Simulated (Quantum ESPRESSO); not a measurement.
Parameter sweep on HfMo (Cmmm, 2 atoms in the cell)

```xyz
2
Lattice="1.6963 -2.5096 0.0000 1.6963 2.5096 0.0000 0.0000 0.0000 4.5137" Properties=species:S:1:pos:R:3 pbc="T T T"
Hf     0.0000     0.0000     0.0000
Mo     1.6963     0.0000     2.2569
```

Base run A: LDA (PZ), GBRV 1.5 ultrasoft (LDA) pseudopotentials (Quantum ESPRESSO), self-consistent single point.

Its settings: ecutwfc = 40 Ry; ecutrho = 320 Ry; occupations = smearing; smearing = marzari-vanderbilt; degauss = 0.019992 Ry; potentials = {Hf: hf_lda_v1.uspp.F.UPF, Mo: mo_lda_v1.uspp.F.UPF}; K_POINTS = automatic 9 9 6 1 1 1; conv_thr = 1e-10 Ry.

The starting cell comes from a database of computed structures (which also holds hypothetical and non-ambient phases and stackings), without a prior relaxation at this level. Its lattice was rescaled by a random factor within 2.5 % of one. Spin polarisation is off. In the base run, with a pressure of about -17 GPa the cell is away from its equilibrium volume at this level.

ΔF is the free energy per atom less that of run A. The k-mesh is the same in all runs and wasn't converged anew for the narrow smearings, so shifts of about 1 meV/atom or 0.2 GPa may come from the mesh as much as from the smearing itself. 

Run A gave: pressure (GPa) -16.67; TS (meV/atom) -4.6.

Runs:
- B: degauss = 0.000146997 Ry
- C: degauss = 0.000734986 Ry
- D: degauss = 0.0018375 Ry
- E: degauss = 0.0036749 Ry
- F: degauss = 0.0073499 Ry
- G: degauss = 0.011025 Ry
- H: degauss = 0.0147 Ry
- I: degauss = 0.02205 Ry
- J: degauss = 0.036749 Ry

Task: What does run E change against A?

Result: The free energy is nearly the same (within 1 meV/atom) and the pressure goes from -16.67 to -16.88 GPa.

Task: What does run B change against A?

Result: The free energy hardly moves (within 1 meV/atom) and the pressure goes from -16.67 to -16.81 GPa.

Task: What does run G change against A?

Result: The free energy drops by 1.1 meV/atom and the pressure moves little (-16.67 to -16.70 GPa).

| run | ΔF (meV/atom) | pressure (GPa) | TS (meV/atom) |
|---|---|---|---|
| A | 0.00 | -16.67 | -4.6 |
| B | -0.68 | -16.81 | 0.0 |
| C | -0.70 | -16.81 | 0.0 |
| D | -0.70 | -16.85 | -0.1 |
| E | -0.58 | -16.88 | -0.1 |
| F | -0.81 | -16.76 | 0.8 |
| G | -1.08 | -16.70 | 0.2 |
| H | -0.90 | -16.67 | -1.6 |
| I | 0.52 | -16.68 | -6.2 |
| J | 7.9 | -16.85 | -26.3 |

Left out of this page: 1 run of the series unsound by tests on forces, stress, charge or solver warnings.
